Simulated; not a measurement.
The reference is AlP in the zinc blende structure (space group F-43m, No. 216; a = 5.5078 Å). Axes: x, y, z lie along the cube axes.

Calculations: PBE, no SOC.

Now apply this change: a pure shear with ε_xz = ε_zx = -0.0101; the atoms relax in the strained cell.

**Question.** Predict the stress tensor and what it implies for the stiffness.

**Answer.** Stress of the strained cell less that of the base (GPa, compression positive):
```
   0.01    0.00    1.22
   0.00   -0.01    0.00
   1.22    0.00    0.01
```

Then −Δσ/γ with γ = 2ε = -0.0202 gives relaxed-ion elastic constants: C55 ≈ 61 GPa.

Stability against distortions was not tested.
